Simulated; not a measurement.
How far to go with the k-point mesh: BaAlSiH (P3m1, 4 atoms in the cell)

```yaml
crystal:
  lattice:
    - [4.31256, 0.00000, 0.00000]
    - [-2.15628, 3.73479, 0.00000]
    - [0.00000, 0.00000, 5.23624]
  atoms:
    - { symbol: Ba, position: [0.00000, 0.00000, 0.00999] }
    - { symbol: Al, position: [0.66667, 0.33333, 0.46525] }
    - { symbol: Si, position: [0.33333, 0.66667, 0.54231] }
    - { symbol: H, position: [0.66667, 0.33333, 0.13491] }
```

Method: PBEsol, default PAW files made with PBE (plane waves).

Base settings: basis.ecutwfc = 30.9 Ry; kpoints.mp_grid.grid = 7 7 5; hamiltonian.xc = pbesol; hamiltonian.pseudopotentials = {kind: paw} (the program's default PAW files); scf.occupations.method = fermi_dirac; scf.occupations.width = 0.0015 Ry.

The second cell is the first with its lattice scaled by 0.98.

Only quantities that move along the ladder and can be compared are tabulated.

The count of work is k-points × plane waves × bands × iterations; it is no time. 

The starting cell comes from a database of computed structures (which also holds hypothetical and non-ambient phases and stackings), without a prior relaxation at this level. Its lattice was rescaled by up to half a per cent. One atom was moved a little off its site on purpose. The program's pressure includes its estimate of the finite-basis (Pulay) stress.

| kpoints.mp_grid.grid | free energy less the last step's (meV/atom) | energy of the compressed cell less the first (meV/atom) | pressure (GPa) | largest difference of a force vector from the last step's (eV/Å) | gap on the mesh (eV) | count of work / last |
|---|---|---|---|---|---|---|
| 2 2 1 | 288.89 | -18.13 | -3.72 | 1.087 | 1.156 | 0.0047 |
| 2 2 2 | 224.72 | -0.13 | -1.69 | 0.710 | 0.812 | 0.0080 |
| 3 3 2 | 53.34 | 1.66 | -1.50 | 0.136 | 1.185 | 0.012 |
| 4 4 3 | 14.68 | 2.12 | -1.43 | 0.038 | 1.007 | 0.018 |
| 5 5 4 | 4.85 | 2.07 | -1.43 | 0.022 | 0.874 | 0.034 |
| 6 6 4 | 1.72 | 2.17 | -1.42 | 0.010 | 0.875 | 0.048 |
| 6 6 5 | 1.63 | 2.13 | -1.42 | 0.010 | 0.938 | 0.054 |
| 7 7 5 | 0.65 | 2.19 | -1.41 | 0.005 | 0.885 | 0.064 |
| 8 8 6 | 0.24 | 2.22 | -1.41 | 0.002 | 0.834 | 0.10 |
| 9 9 6 | 0.10 | 2.23 | -1.41 | 0.001 | 0.801 | 0.12 |
| 9 9 7 | 0.10 | 2.23 | -1.41 | 0.001 | 0.852 | 0.14 |
| 10 10 8 | 0.04 | 2.24 | -1.41 | 0.001 | 0.829 | 0.19 |
| 11 11 8 | 0.02 | 2.24 | -1.41 | 0.000 | 0.818 | 0.22 |
| 13 13 9 | 0.00 | 2.24 | -1.41 | 0.000 | 0.839 | 0.32 |
| 14 14 10 | 0.00 | 2.24 | -1.41 | 0.000 | 0.810 | 0.42 |
| 16 16 11 | 0.00 | 2.24 | -1.41 | 0.000 | 0.785 | 0.57 |
| 17 17 12 | 0.00 | 2.24 | -1.41 | 0.000 | 0.774 | 0.70 |
| 19 19 14 | 0.00 | 2.24 | -1.41 | 0.000 | 0.769 | 1.0 |

Coarsest kpoints.mp_grid.grid that holds the energy of the compressed cell less the first within 0.5 meV/atom of the last step, with all finer ones: 4 4 3, at 0.018 of the last step's count of work; the step before is off by 0.59 meV/atom.

Coarsest kpoints.mp_grid.grid that holds the pressure within 0.2 GPa of the last step, with all finer ones: 3 3 2, at 0.012 of the last step's count of work; the step before is off by 0.28 GPa.

The energy difference between the two cells stays within 1 meV/atom of the last step's from 3 3 2 on, the total only from 7 7 5 on: much of the error is common to both cells and cancels.

The gap on the mesh jumps up and down from mesh to mesh; it is no smooth measure of convergence.

Keys are those of the program.
